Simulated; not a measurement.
A structure of GaS on ZrS2 (ZrS2 octahedral (1T); with S of the lower layer towards S of the upper; layers strained to one cell) off equilibrium:

```yaml
crystal:
  lattice:
    - [3.64892, 0.00000, 0.00000]
    - [-1.82446, 3.16006, 0.00000]
    - [0.00000, 0.00000, 28.64000]
  atoms:
    - { symbol: S, position: [0.66667, 0.33333, 0.31425] }
    - { symbol: Zr, position: [0.00000, 0.00000, 0.36487] }
    - { symbol: S, position: [0.33333, 0.66667, 0.41550] }
    - { symbol: S, position: [0.66667, 0.33333, 0.52374] }
    - { symbol: Ga, position: [0.33333, 0.66667, 0.56180] }
    - { symbol: Ga, position: [0.33333, 0.66667, 0.64770] }
    - { symbol: S, position: [0.66667, 0.33333, 0.68575] }
```

The numbers are results of PBE (plane waves to 420 eV, PAW), not measurements. Scalar-relativistic, without spin–orbit coupling. No dispersion term is included, so most of the van der Waals attraction between the layers is missing. Its k-point mesh 9×9×1, Fermi–Dirac width 0.01 eV. A dipole correction is on.

Task: What forces act on the atoms (eV/Å, in the order given)?

Result: 
```tsv
atom	Fx	Fy	Fz
S1	0.000	0.000	-0.174
Zr2	0.000	0.000	-0.035
S3	0.000	0.000	0.096
S4	0.000	0.000	0.219
Ga5	0.000	0.000	-0.181
Ga6	0.000	0.000	0.204
S7	0.000	0.000	-0.129
```
